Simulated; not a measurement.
Step 3 of the relaxation of Y on the Al site + N vacancy in wurtzite AlN, charge +2: positions (Å) and forces (eV/Å). Calculation: PBE, PAW (plane waves to 420 eV). 2×2×2 shifted k-points, spin-polarised from a moment of 1 μB. The relaxation began from the geometry relaxed at the charge before, with small random moves.

```
95
Lattice="9.3908 0.0000 0.0000 0.0000 10.8435 0.0000 0.0000 0.0000 10.0363" Properties=species:S:1:pos:R:3:forces:R:3 pbc="T T T"
Y     -0.0028     1.8563     4.9331    0.0348    1.8644   -0.5792
Al    -0.0126     3.6737     2.1991    0.2916   -0.1374   -0.2635
Al     1.6335     0.8486     2.4425   -0.1609    0.1501    0.3345
Al     1.7369     4.6672     5.0679   -0.0023   -0.1350    0.1074
N     -0.0017     1.8168     2.0150    0.0451    0.0363   -0.2123
N      1.7065     0.8155     4.3407    0.7523   -0.7595   -0.1086
N      1.5976     4.5456     1.9171   -0.2650   -0.0539    0.0335
Al     0.0016     1.7895    10.0403   -0.0518   -0.1794   -0.0708
Al     0.0004     3.6203     7.6207   -0.0302   -0.0610   -0.4258
Al     1.5776     0.8902     7.5905   -0.0510    0.0402   -0.2528
Al     1.5880     4.5385    10.0212    0.2887    0.1429    0.0079
N      0.0007     1.8232     7.0788   -0.0703   -0.2588    1.0029
N     -0.0035     3.6287     9.5186    0.0112    0.0213    0.3515
N      1.5727     0.8998     9.4960   -0.0049   -0.0636   -0.0305
N      1.5459     4.5058     6.9267    0.0366    0.1427   -0.0024
Al    -0.0044     7.2694     5.0215    0.0949   -0.0680   -0.1460
Al     0.0013     9.0401     2.4901   -0.1050   -0.0361    0.1008
Al     1.5729     6.3783     2.4774    0.0167   -0.3111    0.0908
Al     1.6084     9.8901     5.0116   -0.1086    0.2410   -0.1186
N     -0.0016     7.2263     1.8964   -0.0439    0.0761   -0.0376
N     -0.0011     9.0580     4.4119    0.0453   -0.1752    0.0259
N      1.5674     6.3673     4.4001   -0.0685   -0.0479    0.0363
N      1.5683     9.9031     1.8842    0.0155    0.0623   -0.0353
Al    -0.0031     7.2362    10.0140    0.0396   -0.0280    0.0899
Al    -0.0019     9.0464     7.5158    0.0399    0.0404   -0.0457
Al     1.5613     6.3545     7.5310   -0.0219   -0.1040    0.0293
Al     1.5698     9.9150    10.0199   -0.0101   -0.0548    0.0334
N      0.0003     7.2306     6.9184   -0.0492    0.0465    0.0547
N     -0.0014     9.0329     9.4218    0.0169    0.0123   -0.0421
N      1.5676     6.3256     9.4319   -0.0586    0.0708   -0.0286
N      1.5673     9.9481     6.9230    0.0535   -0.0822    0.1258
Al     3.1764     1.7617     5.0282   -0.2199   -0.0541   -0.0845
Al     3.1495     3.5964     2.4936   -0.1845    0.1050   -0.0298
Al     4.6957     0.8931     2.4935   -0.0151    0.0141    0.0883
Al     4.6927     4.5144     5.0214   -0.0709   -0.2480   -0.1011
N      3.1449     1.8155     1.8938    0.1071   -0.0224   -0.0986
N      3.1078     3.5840     4.4178    0.0438    0.1694    0.0258
N      4.6964     0.8835     4.4060    0.0079    0.0494    0.0475
N      4.6900     4.5177     1.9069    0.0537   -0.0410    0.0369
Al     3.1462     1.8053    10.0284    0.0509    0.0882    0.0283
Al     3.1439     3.6001     7.5340   -0.1071   -0.1302   -0.0730
Al     4.6912     0.8849     7.5247    0.0354    0.1331   -0.0953
Al     4.6957     4.5232    10.0256   -0.0691    0.0109    0.0686
N      3.1204     1.8047     6.9301    0.0853   -0.0843    0.1496
N      3.1273     3.6194     9.4316    0.0127   -0.0651    0.0298
N      4.6957     0.9040     9.4233   -0.0199   -0.0705    0.0626
N      4.6920     4.5048     6.9165    0.0634    0.1216    0.0376
Al     3.1652     7.2332     5.0194   -0.1027    0.1355   -0.0749
Al     3.1394     9.0310     2.4917    0.0555   -0.0925    0.0119
Al     4.6967     6.3286     2.4894   -0.0469   -0.1064   -0.0521
Al     4.6948     9.9193     5.0053    0.0493    0.1185   -0.0723
N      3.1416     7.2257     1.8937    0.0066    0.1216   -0.0143
N      3.1531     8.9977     4.4043    0.0079    0.0054    0.0263
N      4.6951     6.2903     4.4101   -0.0249    0.0110    0.0262
N      4.6942     9.9426     1.9009   -0.0250   -0.0178   -0.0779
Al     3.1408     7.2373    10.0172   -0.0186   -0.0780    0.0567
Al     3.1374     9.0339     7.5178   -0.0638    0.0441   -0.0407
Al     4.6945     6.3211     7.5271   -0.0014   -0.0425    0.0216
Al     4.6936     9.9373    10.0219    0.0093    0.0380    0.0249
N      3.1298     7.2159     6.9233    0.0550    0.0172   -0.0434
N      3.1351     9.0322     9.4213   -0.0003    0.0197    0.0040
N      4.6941     6.3180     9.4291    0.0201    0.0207   -0.0129
N      4.6954     9.9370     6.9145    0.0085   -0.1088    0.0147
Al     6.2196     1.7656     5.0246    0.0797   -0.1133   -0.0311
Al     6.2331     3.5964     2.4877    0.0797    0.0949    0.0153
Al     7.7631     0.8582     2.4401    0.0344   -0.0091    0.3658
Al     7.6370     4.6814     5.0642    0.0362   -0.3571    0.2040
N      6.2430     1.8174     1.8946   -0.0648   -0.0255   -0.1199
N      6.2691     3.5860     4.4102    0.1035    0.2181    0.0976
N      7.6807     0.8119     4.3427   -0.6887   -0.6869   -0.1522
N      7.7849     4.5402     1.9133    0.0887    0.0434    0.0347
Al     6.2432     1.8071    10.0293   -0.0233    0.0112    0.0093
Al     6.2442     3.5958     7.5339    0.0589   -0.0687   -0.0862
Al     7.8022     0.8880     7.5861    0.2273    0.1118   -0.1450
Al     7.7960     4.5365    10.0238   -0.2449    0.1722   -0.1489
N      6.2686     1.8029     6.9318   -0.1532   -0.0532    0.0584
N      6.2599     3.6180     9.4303   -0.0073   -0.0417    0.0579
N      7.8179     0.9002     9.4953   -0.0049   -0.0439   -0.0478
N      7.8400     4.5033     6.9270   -0.0421    0.1523   -0.1128
Al     6.2174     7.2340     5.0209    0.1671    0.2246   -0.1312
Al     6.2481     9.0303     2.4872    0.0387   -0.0132    0.0843
Al     7.8140     6.3651     2.4733    0.0216   -0.0346    0.1018
Al     7.7837     9.8869     5.0110    0.0473    0.2696   -0.1285
N      6.2492     7.2288     1.8943    0.0104   -0.0121   -0.0573
N      6.2394     8.9984     4.4017   -0.0827   -0.0242    0.0624
N      7.8228     6.3730     4.3947   -0.0449   -0.0904    0.0538
N      7.8202     9.9102     1.8892    0.0427   -0.0086   -0.1293
Al     6.2493     7.2348    10.0173   -0.0103   -0.0274    0.0362
Al     6.2562     9.0358     7.5196   -0.0116    0.0201   -0.0271
Al     7.8291     6.3484     7.5274    0.0027   -0.0135    0.0627
Al     7.8205     9.9145    10.0183   -0.0185   -0.0002    0.1414
N      6.2588     7.2182     6.9222   -0.0135   -0.0341   -0.0153
N      6.2528     9.0323     9.4252    0.0195   -0.0026   -0.0424
N      7.8211     6.3250     9.4283    0.0339    0.0160    0.0299
N      7.8227     9.9498     6.9262   -0.0641   -0.1292    0.0447
```

The cell's energy here lies 0.34 eV above the relaxed end, reached after 9 steps.
